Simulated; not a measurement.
A 64-atom cell of (Ga,In)P started in the zinc blende structure, site fractions Ga 0.500, In 0.500, short-range order 0.00 among the nearest mixed sites of the first mixed sublattice (0 is random, a negative value favours unlike neighbours), space group P1 at the end. The mixed sublattice has 32 sites.

The mixing enthalpy is taken against the end members in the zinc blende type, relaxed in the same cell and mesh.

Level of theory: PBE (plane waves to 420 eV, PAW). Spin–orbit coupling is left out; PBE gaps are too small against experiment. Its k-point mesh 2×2×2 shifted by 0.5, 0.5, 0.5, Fermi–Dirac width 0.01 eV.

```json
[
 {"cell": "GaP", "energy at zero smearing (eV)": "-145265.855"},
 {"cell": "InP", "energy at zero smearing (eV)": "-203328.237"},
 {"cell": "GaInP2", "energy at zero smearing (eV)": "-174295.611"}
]
```

**Question.** Work out the mixing enthalpy per mixed site and the interaction parameter Ω of a regular solution.

**Answer.** With x = 16/32 of the second end member, ΔH = [-174295.611 − 16/32 × (-145265.855) − 16/32 × (-203328.237)] / 32 = 44.8 meV against the separate end members. Ω = ΔH / x(1 − x) = 179 meV, which puts the top of the miscibility gap of this model at Ω / 2k = 1040 K.
